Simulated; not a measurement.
The reference is PbTe in the rock salt structure (space group Fm-3m, No. 225; a = 6.5343 Å).

Calculations: DFT with r2SCAN, PAW potentials and a 500 eV plane-wave cutoff, without spin-orbit coupling.

Before the change:

- Valley order: L along ⟨111⟩ 1.09 eV; a point along ⟨110⟩, about 0.5 Å⁻¹ from Γ 1.61 eV; a point along ⟨100⟩, about 0.3 Å⁻¹ from Γ 2.01 eV

It is then changed as follows: every lattice vector is shortened by 3.00 %; the atoms relax in the strained cell.

**Question.** What does the calculation give for the valley order after the change?

**Answer.** The valley order (the lowest conduction-band minima on the path, energy above the VBM, named in the base's zone) becomes L along ⟨111⟩ 0.87 eV; a point along ⟨110⟩, about 0.5 Å⁻¹ from Γ 1.48 eV; a point along ⟨100⟩, about 0.4 Å⁻¹ from Γ 1.93 eV (base: L along ⟨111⟩ 1.09 eV; a point along ⟨110⟩, about 0.5 Å⁻¹ from Γ 1.61 eV; a point along ⟨100⟩, about 0.3 Å⁻¹ from Γ 2.01 eV).

The positions and energies of the valleys along ⟨110⟩ and ⟨100⟩ are those of the lowest sampled points on the path, which differ between the two cells. Along ⟨100⟩, where the band is steep, neither the small shift in position nor the small change in energy is resolved.

Spin-orbit coupling, missing from the scalar runs, can matter with Pb and Te. Stability against distortions was not tested.
